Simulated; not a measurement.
The reference is P in the black-P type structure (space group Cmce, No. 64; a = 3.3499 Å, b = 9.8982 Å, c = 3.8267 Å; layered, stacked along the Cartesian y axis).

All numbers come from PBEsol-D3(BJ)/PAW, no SOC.

Before the change:

- Volume per atom = 15.86 Å³
- Band gap = zero (a miss of this level, which also contracts the cell too far: real black phosphorus is a narrow-gap semiconductor)

One thing is altered: every P is replaced by B; the structure is relaxed again.

Task: Predict the new volume per atom.

Result: The volume per atom falls by 9.66 Å³ to 6.20 Å³.

Task: How does this affect the band gap?

Result: The band gap remains zero.

Stability against distortions was not tested. On relaxing, B left the black-P type for the α-Ga type, which has the same space group but seven near neighbours per atom instead of three. Boron is known in this form from high pressure; here it is relaxed at zero pressure.
